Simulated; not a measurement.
## Bi2TeSe2 (space group R-3m, No. 166)

```
Bi2TeSe2
1.0
    2.11843     1.22308     9.93076
   -2.11843     1.22308     9.93076
    0.00000    -2.44616     9.93076
Bi Te Se
2 1 2
Direct
  0.40447   0.40447   0.40447
  0.59553   0.59553   0.59553
  0.00000   0.00000   0.00000
  0.78814   0.78814   0.78814
  0.21186   0.21186   0.21186
```

The values are results of r2SCAN+rVV10, without spin-orbit coupling, not measurements. Settings: 9×9×9 k-points, 0.05 eV Fermi–Dirac smearing.

```yaml
volume_per_atom: 30.88 Å³
density: 7.57 g/cm³
band_gap: 0.97 eV, direct at Γ
electron_mass: 1.4 mₑ along c, 0.10 mₑ across
hole_mass: 1.2 mₑ along c, 0.22 mₑ across
total_energy: -8552.734 eV/atom (σ→0; compares only within this code and set-up)
```

This ordered cell has Te in the middle of each five-atom layer and Se outside. In real crystals of this composition, Se prefers the middle site, and Se and Te mix on the outer ones. Spin-orbit coupling strongly changes the band edges at Γ in this family, so the gap and masses here are not those of the real material. Effective masses come from finite differences of ±0.01 Å⁻¹. Stability against distortions was not tested.
